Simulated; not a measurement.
Worked example: self-consistent single point of LaFeSi (P4/nmm, 6 atoms in the cell) in the unnamed code.

Level of theory: PBEsol, PAW files made with PBE (plane waves; the unnamed code).

```
CELL_PARAMETERS angstrom
      4.07667     0.00000     0.00000
      0.00000     4.07667     0.00000
      0.00000     0.00000     7.19373
ATOMIC_POSITIONS crystal
  La 0.50000 0.00000 0.68813
  La 0.00000 0.50000 0.31187
  Fe 0.00000 0.00000 0.00000
  Fe 0.50000 0.50000 0.00000
  Si 0.50000 0.00000 0.16567
  Si 0.00000 0.50000 0.83433
```
Moments meant for the start (each program seeds them in its own way; μB, in the order of the atoms La La Fe Fe Si Si): 0.0 0.0 4.0 4.0 0.0 0.0.

Reference input (self-consistent single point, DFT, LDA (PW92), plane waves, PAW files made with PBE): kpoints.mp_grid.grid = 5 5 3; hamiltonian.xc = lda; hamiltonian.pseudopotentials = {kind: paw} (the program's default PAW files); magnetization.spin_polarized = true; scf.occupations.method = gaussian; scf.occupations.width = 0.02 Ry. This run's input differs from it in these lines:

Unnamed-code input:
```diff
@@ -15,3 +15,3 @@
 hamiltonian:
-  xc: lda
+  xc: pbesol
   pseudopotentials: { paw: { folder: ./paw }, kind: paw }
```

Output (repeated stretches shortened):

```
SCF iter   1: F=—  HF=-22473.218209 eV  |F-HF|=—  |Δ(HF+E_count)|=         —  Δρ=1.77e-1 (↑1.77e-1 ↓3.06e-2)  dr2=3.48e1  dr2_m=1.02e1  M=2.377 μB ∫|m|=5.033 μB  β_m=0.30  ethr=3.10e-3  ⟨swp⟩=5.5  Hψ=4029  notcnv=0
Mixer restart at iter 1: flushing history
all-band conjugate gradients solve this SCF's bands
preconditioner: auto → Kerker (q_TF=auto, 2.445 Å⁻¹)
spin=Collinear: Kerker preconditioning applied to the charge; magnetization (m = ρ↑ − ρ↓) channel mixes plain (no charge-response kernel on spin).
   [... lines left out ...]
SCF iter  15: F=-22467.389483 eV  HF=-22467.389483 eV  |F-HF|=9.50e-9  |Δ(HF+E_count)|=   1.10e-9  Δρ=1.74e-6 (↑1.07e-6 ↓1.74e-6)  dr2=1.08e-8  dr2_m=1.64e-10  M=0.000 μB ∫|m|=0.000 μB  β_m=0.88  ethr=1.78e-11  ⟨swp⟩=2.4  Hψ=1796  notcnv=0  defer=43
SCF iter  16: F=-22467.389483 eV  HF=-22467.389483 eV  |F-HF|=1.03e-9  |Δ(HF+E_count)|=  2.15e-10  Δρ=6.86e-7 (↑6.86e-7 ↓3.75e-7)  dr2=1.03e-9  dr2_m=5.23e-11  M=-0.000 μB ∫|m|=0.000 μB  ethr=1.73e-11  ⟨swp⟩=12.3  Hψ=4889  notcnv=0
SCF 1 converged in 16 iterations: F = -22467.389483 eV  dr2 = 1.03e-9
   [... lines left out ...]
WARN: the starting moments were not kept: the SCF closed with an absolute magnetisation of 6.7e-5 μB, where they sum to 8 μB in size (2 sites) …
Absolute magnetization: 0.0001 μB (∫|ρ↑−ρ↓|, with the PAW one-centre terms)
Free energy (F): -22467.389483 eV
Fermi energy:    12.379154 eV
   [... lines left out ...]
  atom   6  Si     0.00000000     0.00000000     0.82487942
--- Stress (GPa, compression-positive) ---
       -4.043800       0.000000       0.000000
        0.000000      -4.043800       0.000000
        0.000000       0.000000      -5.602639
  P = ⅓ Tr σ = -4.5634 GPa (-45.634 kbar)
  The stress holds the Pulay correction. Without it, at fixed plane waves, as pw.x and ABINIT print it: P = -4.5988 GPa
```

The run converged in 16 iterations. Against the reference run the pressure goes from -7.27 to -4.56 GPa and the largest force goes from 1.011 to 0.825 eV/Å.

The starting cell comes from a database of computed structures (which also holds hypothetical and non-ambient phases and stackings), without a prior relaxation at this level. Its lattice was rescaled by a random factor within 2.5 % of one. The starting moments vanished: the run ended non-magnetic, which need not be the lowest state. The program warned that a starting moment was not kept. With a pressure of about -5 GPa the cell is away from its equilibrium volume at this level. The unnamed code's pressure includes its estimate of the finite-basis (Pulay) stress.
